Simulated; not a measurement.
For TaS2 (R3m, No. 160, 3 atoms in the cell; start mp-10014; a measured phase of this formula has another space group), PBEsol (plane waves, PAW) gives:

```
Quantity               Result
-------------------  --------
lattice parameter a   3.294 Å
c axis length        18.435 Å
```

**Question.** What does PBE-D4 (plane waves, PAW) give for the same quantities?

**Answer.** 
- lattice constant a: 3.311 Å (grows by 0.5 %)
- lattice parameter c: 18.197 Å (decreases by 1.3 %)

Changes are worked out from the printed values.

Unless a cell is named, each level is at its own relaxed cell (PBEsol 19.24, PBE-D4 19.20 Å³/atom).

Levels without +SOC leave out spin–orbit coupling, which shifts energies and cells of such heavy elements.

Caveats: the relaxation could not lower the start's symmetry, so the cell can be a saddle point above a distorted one (PBEsol, PBE-D4). The program's density-functional and Hartree–Fock values are scalar-relativistic unless marked +SOC, with PAW data made under PBE.

A start named mp-… is a Materials Project structure, which need not be a measured phase.
